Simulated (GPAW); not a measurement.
## Short convergence ladders for I (Cm, 4 atoms in the cell)

```
I
1.0
    2.40218    -3.64590     0.00000
    2.40218     3.64590     0.00000
    0.00000     0.00000     9.81937
I
4
Direct
  0.84600   0.84600   0.88809
  0.65400   0.65400   0.38300
  0.34600   0.34600   0.61700
  0.15400   0.15400   0.11700
```

Base method: PBE, GPAW PAW datasets PBE (gpaw-data 1.0.1) (plane waves; GPAW 25.7.0).

Base settings: mode = pw; ecut = 600 eV; xc = PBE; kpts = 3 3 1; mesh shift (steps) = 0 0 0; occupations.name = fermi-dirac; occupations.width = 0.02 eV; nbands = -6; convergence.density = 1e-05 e/electron; convergence.bands = -4.

**The setting conv density**

Moved along: convergence.energy, convergence.eigenstates.

The mesh stays at the base's, so the ladder's end is converged at best in this setting alone.

Only quantities that move along the ladder and can be compared are tabulated; the gap is left out on so coarse a mesh.

```csv
convergence.density,pressure (GPa),largest difference of a force vector from the last step's (eV/Å)
0.01 e/electron,1.24,0.581
0.001 e/electron,0.91,0.082
0.0001 e/electron,0.91,0.005
1e-05 e/electron,0.92,0.001
1e-06 e/electron,0.92,0.000
1e-07 e/electron,0.92,0.000
```

Coarsest convergence.density that holds the pressure within 0.1 GPa of the last step, with all finer ones: 0.001 e/electron; the step before is off by 0.33 GPa.

Coarsest convergence.density that holds the forces within 0.02 eV/Å of the last step, with all finer ones: 0.0001 e/electron; the step before is off by 0.082 eV/Å.

**The width of Fermi-Dirac smearing**

The mesh stays at the base's, so the ladder's end is converged at best in this setting alone.

Only quantities that move along the ladder and can be compared are tabulated; the gap is left out on so coarse a mesh.

| occupations.width | free energy less the last step's (meV/atom) | pressure (GPa) | largest difference of a force vector from the last step's (eV/Å) |
|---|---|---|---|
| 1 eV | -816.55 | 6.00 | 1.655 |
| 0.5 eV | -135.92 | 2.55 | 0.558 |
| 0.2 eV | -3.65 | 1.01 | 0.043 |
| 0.1 eV | 0.00 | 0.92 | 0.000 |

Widest occupations.width that holds the free energy within 5 meV/atom: not settled: the last two steps still differ by 3.6 meV/atom, over half the tolerance, so the ladder does not show it.

Widest occupations.width that holds the pressure within 0.2 GPa of the last step, with all finer ones: 0.2 eV; the step before is off by 1.6 GPa.

Widest occupations.width that holds the forces within 0.02 eV/Å: not settled: the last two steps still differ by 0.043 eV/Å, over half the tolerance, so the ladder does not show it.

On the base run: the starting cell has typed, rounded lattice constants, without a prior relaxation at this level. Its lattice was rescaled by up to half a per cent. One atom was moved a little off its site on purpose. In the base run, forces exceed 1 eV/Å.
